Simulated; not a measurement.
A. zinc blende GaAs
B. rock salt NaI
C. BP in the zinc blende structure
D. zinc blende InP

Task: Rank these crystals by direction-averaged lattice thermal conductivity at 300 K, highest first (the linearised phonon Boltzmann equation (three-phonon plus isotope scattering), the program, PBEsol functional, plane-wave PAW).

Result: C (580 W/(m K)), D (91 W/(m K)), A (41 W/(m K)), B (2.4 W/(m K))

 Spin-orbit coupling is not included.

The result is for a perfect infinite crystal and omits four-phonon processes.
